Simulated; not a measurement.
Functionals compared on NH2 on the 1x1 (10-10) surface of wurtzite AlN (cut with top plane Al + N), one in a 2x1 cell, started at the site 'top Al', in the program (plane waves, PAW). The structure was relaxed with PBE; the other rows are single points on it, each with its references at the same level. Cutoff 420 eV (500 eV for r2SCAN). The points keep PBE's geometry, so the relaxation of a polaron and the settling of charge on one site are left out. HSE06 used the coarser mesh 3x3x1.

Host crystal: wurtzite AlN, with a band gap (PBE, scalar-relativistic without spin-orbit coupling).

Slab: 35 atoms, 8.9 Å thick at the start under the adsorbate (thin: gaps and levels are the slab's own); k 3x4x1, smearing 0.01 eV, dipole-corrected; 16 atoms held, the rest relaxed; held to the start's symmetry, so lower structures may exist; spin-polarised, ending with about 1.0 μB a cell; orders that need a larger cell were not tried, no spin-orbit, no U, no dispersion correction. It is one chosen start, not shown to be the lowest state of the adsorbate. These notes are the PBE run's. RPBE: The program's check for a lower electronic state was not made. r2SCAN: The program's check for a lower electronic state was not made. HSE06: The program's check for a lower electronic state was not made. Adsorption energies are against NH3(g) − ½ H2(g). A negative adsorption energy means that the adsorbate is more stable on the surface than in its reference.

| functional | adsorption energy (eV) | magnetic moment of the cell (μB) |
|---|---|---|
| PBE | 0.27 | 1.00 |
| RPBE | 0.35 | 1.00 |
| r2SCAN | ___ | 1.00 |
| HSE06 | 0.34 | 1.00 |

**Question.** Some entries are withheld; supply them.

**Answer.** 
- r2SCAN, adsorption energy (eV): 0.04

The program is a quantum-chemistry and plane-wave code.
